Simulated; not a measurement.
Take a 12-atom supercell of MoS₂ in the 2H-MoS2 type structure (space group P6_3/mmc, No. 194; a = 3.149 Å, c = 12.091 Å; layered, stacked along the Cartesian z axis) at its relaxed geometry as the base.

Method: PBE-D3(BJ), PAW, cutoff 420 eV, no spin-orbit coupling, earlier PAW set.

For the base:

Pressure: 0.0 GPa

One thing is altered: a neutral S interstitial (started 2.16 Å from the nearest host atom), atoms relaxed at fixed cell, starting from a slightly rattled geometry.

### Question
What does the calculation give for the pressure after the change?

### Answer
The pressure goes from zero to 8.7 GPa.

### Question
How does this affect the final site of the added atom?

### Answer
The final site of the added atom comes out as 1 S at 1.91 Å.

### Question
What happens to the largest displacement of a host atom from its site in the perfect cell?

### Answer
The largest displacement of a host atom from its site in the perfect cell is 1.04 Å. Most of it is no local distortion: the two MoS₂ layers of the cell slide against each other, so the stacking is no longer that of 2H, and they move apart where the added atom sits.

In so small a cell the defect repeats every few ångströms: this is an ordered compound, not a dilute defect. The mesh was chosen for an insulator and is coarse for the gapless case. Seeded moments were not kept for S interstitial (started 2.16 Å from the nearest host atom). The defect cell is spin-polarised and ends with 0.0 μB.
